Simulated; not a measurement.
Start from MoSi$_{2}$ (space group I4/mmm, No. 139; a = 3.217 Å, c = 7.875 Å; relaxed with 0.1 eV smearing). Axes: x, y, z lie along a, b, c of the conventional cell.

Modification: the cell is stretched by 0.47 % along x with no lateral relaxation; the atoms relax in the strained cell.

Levels (PAW): PBE (420 eV, scalar-relativistic without spin-orbit coupling); r2SCAN (500 eV, no spin-orbit coupling).

The geometry is relaxed with PBE.

* **PBE pressure**: -0.9 GPa

With r2SCAN at the same geometry, the pressure falls by 3.6 GPa, to a more negative value (-0.9 GPa → -4.5 GPa).

Single points use the geometry relaxed with PBE. Their cutoffs differ, which shifts pressures a little. No phonon test of stability was made. The final runs are not spin-polarised.
